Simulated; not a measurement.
```yaml
crystal:
  lattice:
    - [10.76175, -0.00142, -0.00206]
    - [-5.38211, 9.27170, -0.01528]
    - [-0.00223, -0.02044, 11.63341]
  atoms:
    - { symbol: Zn, position: [0.10741, 0.22009, 0.99798] }
    - { symbol: Zn, position: [0.10412, 0.20018, 0.50088] }
    - { symbol: Zn, position: [0.09453, 0.56166, 0.98256] }
    - { symbol: Zn, position: [0.08477, 0.54848, 0.51926] }
    - { symbol: Zn, position: [0.12193, 0.88207, 0.01324] }
    - { symbol: Zn, position: [0.09723, 0.89471, 0.49012] }
    - { symbol: Zn, position: [0.45675, 0.24459, 0.00435] }
    - { symbol: Zn, position: [0.44687, 0.22372, 0.49822] }
    - { symbol: Zn, position: [0.45908, 0.54210, 0.98641] }
    - { symbol: Zn, position: [0.47117, 0.57096, 0.48560] }
    - { symbol: Zn, position: [0.42329, 0.88041, 0.01171] }
    - { symbol: Zn, position: [0.46617, 0.89854, 0.49066] }
    - { symbol: Zn, position: [0.79415, 0.24681, 0.99775] }
    - { symbol: Zn, position: [0.77363, 0.22465, 0.50265] }
    - { symbol: Zn, position: [0.76798, 0.53087, 0.98329] }
    - { symbol: Zn, position: [0.77723, 0.55817, 0.48644] }
    - { symbol: Zn, position: [0.78285, 0.89875, 0.01268] }
    - { symbol: Zn, position: [0.77635, 0.88457, 0.49092] }
    - { symbol: Zn, position: [0.20959, 0.08584, 0.26998] }
    - { symbol: Zn, position: [0.23527, 0.13556, 0.72920] }
    - { symbol: Zn, position: [0.21738, 0.44422, 0.25039] }
    - { symbol: Zn, position: [0.19933, 0.42839, 0.72305] }
    - { symbol: Zn, position: [0.23102, 0.79556, 0.23853] }
    - { symbol: Zn, position: [0.20990, 0.75474, 0.76491] }
    - { symbol: Zn, position: [0.54662, 0.08868, 0.26899] }
    - { symbol: Zn, position: [0.56875, 0.13694, 0.73080] }
    - { symbol: Zn, position: [0.55714, 0.44458, 0.27540] }
    - { symbol: Zn, position: [0.54521, 0.42016, 0.75418] }
    - { symbol: Zn, position: [0.53939, 0.78821, 0.26058] }
    - { symbol: Zn, position: [0.58591, 0.79687, 0.74035] }
    - { symbol: Zn, position: [0.89000, 0.11546, 0.28996] }
    - { symbol: Zn, position: [0.88907, 0.11177, 0.71286] }
    - { symbol: Zn, position: [0.89055, 0.44509, 0.28182] }
    - { symbol: Zn, position: [0.89388, 0.42750, 0.75092] }
    - { symbol: Zn, position: [0.91394, 0.78545, 0.26099] }
    - { symbol: Zn, position: [0.87692, 0.79502, 0.74077] }
    - { symbol: S, position: [0.10481, 0.20877, 0.19600] }
    - { symbol: O, position: [0.10663, 0.21698, 0.67406] }
    - { symbol: S, position: [0.10431, 0.55955, 0.18044] }
    - { symbol: O, position: [0.09990, 0.54588, 0.69376] }
    - { symbol: O, position: [0.11608, 0.88896, 0.19206] }
    - { symbol: S, position: [0.11184, 0.89111, 0.68613] }
    - { symbol: S, position: [0.43993, 0.21320, 0.20322] }
    - { symbol: O, position: [0.44648, 0.22535, 0.67402] }
    - { symbol: S, position: [0.44823, 0.55758, 0.18881] }
    - { symbol: S, position: [0.44826, 0.55435, 0.68319] }
    - { symbol: O, position: [0.43928, 0.88997, 0.19235] }
    - { symbol: S, position: [0.44578, 0.89245, 0.68661] }
    - { symbol: S, position: [0.77672, 0.21958, 0.19965] }
    - { symbol: O, position: [0.78246, 0.22565, 0.67671] }
    - { symbol: S, position: [0.78007, 0.55356, 0.19053] }
    - { symbol: S, position: [0.77899, 0.55066, 0.68592] }
    - { symbol: S, position: [0.77891, 0.89032, 0.20911] }
    - { symbol: O, position: [0.78236, 0.89643, 0.66915] }
    - { symbol: O, position: [0.21833, 0.10675, 0.44432] }
    - { symbol: S, position: [0.23010, 0.11314, 0.93069] }
    - { symbol: S, position: [0.21735, 0.44261, 0.44862] }
    - { symbol: S, position: [0.22119, 0.44871, 0.92344] }
    - { symbol: S, position: [0.22185, 0.77979, 0.43540] }
    - { symbol: O, position: [0.21732, 0.77492, 0.94327] }
    - { symbol: O, position: [0.56167, 0.11385, 0.44497] }
    - { symbol: S, position: [0.55927, 0.11890, 0.93302] }
    - { symbol: O, position: [0.56142, 0.44472, 0.44477] }
    - { symbol: O, position: [0.56017, 0.43894, 0.93151] }
    - { symbol: O, position: [0.56449, 0.78607, 0.43622] }
    - { symbol: S, position: [0.55519, 0.78007, 0.93885] }
    - { symbol: O, position: [0.88421, 0.10679, 0.46099] }
    - { symbol: S, position: [0.88612, 0.11484, 0.91574] }
    - { symbol: O, position: [0.88137, 0.44084, 0.45224] }
    - { symbol: O, position: [0.88776, 0.44467, 0.92690] }
    - { symbol: O, position: [0.88680, 0.77892, 0.43706] }
    - { symbol: S, position: [0.88895, 0.77376, 0.93988] }
```

The mixing enthalpy is taken against the end members in the wurtzite type (which need not be the stable form of ZnS), relaxed in the same cell and mesh.

Computed with PBE (plane waves to 420 eV, PAW). No spin–orbit coupling; PBE gaps are too small against experiment. Its k-point mesh 2×2×2, Fermi–Dirac width 0.01 eV.

Task: Give the composition and order of this alloy cell, and its volume, bond lengths, mixing enthalpy and gap.

Result: A 72-atom cell of Zn(O,S) started in the wurtzite structure, site fractions O 0.472, S 0.528, short-range order 0.00 among the nearest mixed sites of the first mixed sublattice (0 is random, a negative value favours unlike neighbours), space group P1 at the end.
- volume per atom: 16.12 Å³
- S–Zn bonds (within 1.22 times the sum of covalent radii): 2.319 Å on average, from 2.266 to 2.419 (76)
- O–Zn bonds (within 1.22 times the sum of covalent radii): 2.062 Å on average, from 1.971 to 2.216 (68)
- mixing enthalpy per site of the mixed sublattice: 179 meV
- departure of the mean lattice parameter from Vegard's line: under 0.15 %, inside the noise of the relaxations
- PBE gap over the mesh and listed points off it: 0.59 eV
- gap bowing from this cell (PBE): 3.5 eV
